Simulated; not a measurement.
Consider the surface energy of the Lu(0001) slab, the mean of its two faces. Reaction: 7 Lu (hcp) → cell A.

Cell A: a slab of Lu (hcp, P6₃/mmc) cut along (0001), 7 atoms, hexagonal cell of 3.51 Å (10.6 Å²), symmetry P-6m2, 16.4 Å thick under 16 Å of vacuum, in-plane vectors held at the crystal's; planes from bottom to top: Lu × 7; all atoms within 0.5 Å of the crystal's sites, so no reconstruction; spin state with PBE: run without spin, k-point mesh 15×15×1.
```
CELL_PARAMETERS angstrom
      3.50642     0.00000     0.00000
      1.75321     3.03665     0.00000
      0.00000     0.00000    32.81905
ATOMIC_POSITIONS crystal
  Lu 0.00000 0.00000 0.25071
  Lu 0.66667 0.66667 0.33276
  Lu 0.00000 0.00000 0.41653
  Lu 0.66667 0.66667 0.50000
  Lu 0.00000 0.00000 0.58347
  Lu 0.66667 0.66667 0.66724
  Lu 0.00000 0.00000 0.74929
```

Reference: Lu (hcp, P6₃/mmc), 2 atoms in the cell, a perfect crystal on lattice vectors that match the other cells', k-point mesh 15×15×9 on the run's own vectors.

Computed with an electronic-structure code (plane waves, PAW), the program's default PAW set, cutoff 420 eV, 500 eV for r2SCAN. The structures are at rest with PBE, within the held lattices; other levels are single points on them. Neutral cells; Fermi-Dirac smearing of at most 0.10 eV in the solids, energies taken to zero width. The lattices are those relaxed with PBE, so at other levels the solids can be strained, which adds to the spread. A dispersion term (D3(BJ), or D4 for r2SCAN) was computed beside these levels and is taken off wherever the name lacks it. Nuclei at rest; no vibrational terms. The structures are the rest points that the relaxations reached, not proven lowest. The runs are scalar-relativistic, without spin-orbit coupling. Values are for these cell sizes.

**Question.** What is the computed value (PBE)?

**Answer.** 1.15 J/m², for 7 Lu (hcp) → cell A.

**Question.** What do the other levels give, and how wide is the spread?

**Answer.** 
```
Method  value (J/m²)  less PBE
------  ------------  --------
r2SCAN          1.29      0.14
```

The levels span 0.14 J/m², from PBE (1.15) to r2SCAN (1.29).

The program is an electronic-structure code.
